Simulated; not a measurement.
Model: Si(100) 2x1 dimer surface, one row of 4 dimers, 5 layers, bottom layer H-capped and fixed, every top atom capped by H; cell 7.7 x 15.3 Å; two neighbouring H replaced by OH; about 5 Å thick over the host's atoms, 24 atoms held; the lower dihydride is canted and the layers over it are shifted sideways by a few tenths of an Å, alike in all states. The numbers are results of PBE-D3(BJ) (plane waves to 420 eV, PAW), not measurements. k mesh 2 x 1 x 1. Some slab states were started with spin and the others were run without it. A thicker slab, a larger cell or a denser mesh can move such energies by a tenth of an eV or more. All energies are electronic energies at 0 K, without vibrations. Each state was relaxed from one prepared geometry.

End state of this step: GeH4 exchanges a ligand with a surface O-H group and H2 forms. Atoms near the product:

```
atom    x (Å)   y (Å)   z (Å)
------  -----  ------  ------
Si(1)   1.675   4.482   7.604
Si(3)   4.079   4.480   7.602
H(30)   1.139   4.466   9.007
H(31)   4.623   4.460   9.001
O(62)   4.763   8.221   9.159
H(63)   3.246   5.299  10.914
Ge(a0)  4.232   9.165  10.618
H(a1)   2.981   5.339  11.616
H(a2)   3.662   8.144  11.610
H(a3)   3.191  10.200  10.163
H(a4)   5.517   9.837  11.133
```

Task: What energy does it take to move H2 into the gas, one a cell, with the surface relaxed behind it, and what are its closest contacts before it leaves?

Result: 0.06 eV. Its closest contacts to the rest of the cell: H(63)...H(31) 2.50 Å, H(a1)...H(a2) 2.89 Å, H(63)...H(a2) 2.96 Å.
